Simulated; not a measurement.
Consider the following.

```xyz
4
Lattice="4.0132 0.0000 0.0000 0.0000 4.3221 0.0000 0.0000 0.0000 18.8306" Properties=species:S:1:pos:R:3 pbc="T T T"
Ge     3.0099     3.8497    10.6313
Ge     1.0033     1.6887     8.1993
Se     1.0033     2.0914    10.7033
Se     3.0099    -0.0697     8.1273
```

All values below come from PBE, rigid bands (plane waves, PAW, scalar-relativistic). Condition of this run: biaxial strain +1 %. How the cell was made: cell and atoms relaxed with PBE, then strained, with the atoms carried along and not relaxed again.

Q: What conductivity effective mass do dilute electrons have at 300 K?

A: 0.29 (x), 0.170 (y) mₑ.

Q: And the band gap?

A: 1.22 eV at this level; semilocal functionals usually fall short of the measured gap.

Rigid bands, one relaxation time for all states, no polarons. Spin-orbit coupling is left out.
